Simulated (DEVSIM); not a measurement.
Device: Al/Ta2O5/p-Si capacitor, at 300 K.

Layer 1 from the left is Ta2O5, thickness (nm) 15.0. Layer 2 from the left is Si, thickness (nm) 4100, Na (cm⁻³) 2e16.

Metal gate on the left, work function 4.1 eV. Fixed charge at the semiconductor interface -3.3e11 cm⁻² (in units of +e); no interface traps.

Constants are typed, rounded textbook-type inputs, not results; the design itself was drawn at random and stands for no fabricated device. Values at 300 K.

Ta2O5: gap (eV) 4.4, affinity (eV) 3.3, permittivity 24. Si: gap (eV) 1.124, affinity (eV) 4.05, permittivity 11.7, Nc (cm⁻³) 2.86e19, Nv (cm⁻³) 3.1e19.

Model (solved in DEVSIM): 1D Poisson equation in equilibrium, Boltzmann statistics, complete ionisation; no quantum confinement or tunnelling. Metal contacts follow the ideal Schottky-Mott rule: no Fermi-level pinning, no interface dipoles.

Q: What does the simulation give for the minimum of the low-frequency capacitance, the threshold voltage (band bending 2φF)?

A: minimum of the low-frequency capacitance 0.0518 μF/cm²; threshold voltage (band bending 2φF) -0.05 V.
